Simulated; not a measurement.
Hypothetical P6_422 BAs: pressure series

Take BAs (space group P6_422, No. 181; a = 3.429 Å, c = 7.403 Å; a hypothetical phase, not in the database extracts checked) as the base.

Cell and atoms are relaxed at each pressure.

All numbers come from PBEsol, scalar-relativistic without spin-orbit coupling.

| change | smallest direct gap | density | shortest interatomic distance |
|---|---|---|---|
| base | 2.13 eV | 5.67 g/cm³ | 2.112 Å |
| pressure −2 GPa | 2.09 eV | 5.59 g/cm³ | 2.122 Å |
| pressure −1 GPa | 2.11 eV | 5.63 g/cm³ | 2.117 Å |
| pressure 0.3 GPa | 2.13 eV | 5.68 g/cm³ | 2.111 Å |
| pressure 0.7 GPa | 2.14 eV | 5.69 g/cm³ | 2.109 Å |
| pressure 1.5 GPa | 2.15 eV | 5.72 g/cm³ | 2.105 Å |
| pressure 3 GPa | 2.18 eV | 5.78 g/cm³ | 2.099 Å |
| pressure 5 GPa | 2.21 eV | 5.85 g/cm³ | 2.090 Å |
| pressure 7.5 GPa | 2.25 eV | 5.93 g/cm³ | 2.080 Å |
| pressure 10 GPa | 2.28 eV | 6.01 g/cm³ | 2.071 Å |

Load acts through the strain it causes; cell and atoms are relaxed under it. Stability against distortions was not tested. No other phases were tried under pressure. The base started in P3_121 and relaxed to P6_422 at this level.
